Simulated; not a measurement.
Where the default PAW files enter, the runs use the earlier of the program's two default sets.

By LDA and PBEsol, the system below comes out a metal.

Consider the following.

```yaml
crystal:
  lattice:
    - [2.91677, 0.00000, 0.00000]
    - [-1.45838, 2.52599, 0.00000]
    - [1.45838, 0.84200, 2.38153]
  atoms:
    - { symbol: V, position: [0.00000, 0.00000, 0.00000] }
    - { symbol: N, position: [0.00000, 0.50000, 0.50000] }
```

Space group of this cell: Fm-3m, rock salt. The cell is taken as given; by PBEsol its mean pressure is -11.9 GPa.

The current runs along the normal of the first two printed vectors, the (111) plane. All runs by the program, plane waves and PAW, without spin-orbit coupling; the base is PBEsol.

```json
[
 {"run": "base", "mean pressure (GPa)": "-11.9", "G/A, both spins (10¹⁵ S/m²)": "1.93"},
 {"run": "all lengths scaled by 0.98", "mean pressure (GPa)": "8.3", "G/A, both spins (10¹⁵ S/m²)": "?"},
 {"run": "all lengths scaled by 1.02", "mean pressure (GPa)": "-27.0", "G/A, both spins (10¹⁵ S/m²)": "1.86"},
 {"run": "lda in place of pbesol", "mean pressure (GPa)": "-19.4", "G/A, both spins (10¹⁵ S/m²)": "1.93"},
 {"run": "lengths across the current scaled by 0.98, ions clamped", "mean pressure (GPa)": "1.0", "G/A, both spins (10¹⁵ S/m²)": "1.95"},
 {"run": "lengths across the current scaled by 1.02, ions clamped", "mean pressure (GPa)": "-22.4", "G/A, both spins (10¹⁵ S/m²)": "1.86"},
 {"run": "lengths along the current scaled by 0.97, ions clamped", "mean pressure (GPa)": "-2.4", "G/A, both spins (10¹⁵ S/m²)": "1.95"},
 {"run": "lengths along the current scaled by 1.03, ions clamped", "mean pressure (GPa)": "-19.9", "G/A, both spins (10¹⁵ S/m²)": "?"}
]
```

Problem. What belongs in the gaps?

Solution. 
- all lengths scaled by 0.98, G/A, both spins (10¹⁵ S/m²): 2.00
- lengths along the current scaled by 1.03, ions clamped, G/A, both spins (10¹⁵ S/m²): 1.84
